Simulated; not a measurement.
Consider NbN in the rock salt structure (space group Fm-3m, No. 225).

```
CELL_PARAMETERS angstrom
      0.00000     2.19004     2.19004
      2.19004     0.00000     2.19004
      2.19004     2.19004     0.00000
ATOMIC_POSITIONS crystal
  N  0.00000 0.00000 0.00000
  Nb 0.50000 0.50000 0.50000
```

Level of theory: PBEsol (PAW; 420 eV plane waves; spin-orbit coupling left out).

For the base:

| Item | Value |
|---|---|
| Band gap | zero |
| Gap character | absent |

Now apply this change: full substitution Nb → Al, then cell and atoms are relaxed.

Task: Estimate the effect on the band gap.

Result: The band gap goes from zero to 4.55 eV.

Task: What does the calculation give for the gap character after the change?

Result: The gap character goes from absent to indirect, Γ → X.

Task: Estimate the effect on the electron mass.

Result: The electron mass amounts to 0.58 mₑ along k, 0.33 mₑ across (at X).

Masses are band curvatures over ±0.01 Å⁻¹ around the edge. Along k means along the line from Γ to the band edge. No phonon test of stability was made. For AlN in this form, whether it has been made was not checked. The final runs are not spin-polarised. This is not the structure that AlN has at room temperature and ambient pressure.
